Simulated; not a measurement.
Consider interstitial Li in spinel ZnGa2O4, charge state +1. The step: one Li atom jumps by itself; the atom moves 2.53 Å along (-0.21, 0.00, -0.21) of the unit cell; the moving atom starts with neighbours O at 1.88, O at 1.99, O at 2.00, O at 2.35, O at 2.36; Zn at 2.16, Zn at 2.18 Å and ends with O at 1.88, O at 1.99, O at 2.00, O at 2.35, O at 2.36; Zn at 2.16, Zn at 2.18 Å. A PBE band (plane-wave PAW, the Γ point alone, 56 host sites, 22 SCF runs with any check of the saddle's order, static, no finite-size correction) gives a forward barrier of 0.32 eV. The saddle point's order was not checked, and it lies on a symmetry element of the cell, where a band can be held. The charge state is imposed; whether it is stable for some Fermi level was not computed. Sites that were not tried may lie lower.

Single points at the band's start and saddle point can refine it. Rough cost of one point, in units of the band's mean SCF on the same machine:

```json
[
 {"Level": "PBE, a 2×2×2 k-point mesh shifted by half a step", "Cost of one point": "about 6"},
 {"Level": "r2SCAN at 500 eV, the Γ point alone", "Cost of one point": "about 3"}
]
```

Q: Which of these move the barrier by more than 0.1 eV, and how far does each move it?

A: Not one does. PBE, a 2×2×2 k-point mesh shifted by half a step: +0.05 eV; r2SCAN at 500 eV, the Γ point alone: -0.01 eV. Each functional is compared with PBE at the same k-points.

The program is an electronic-structure code.
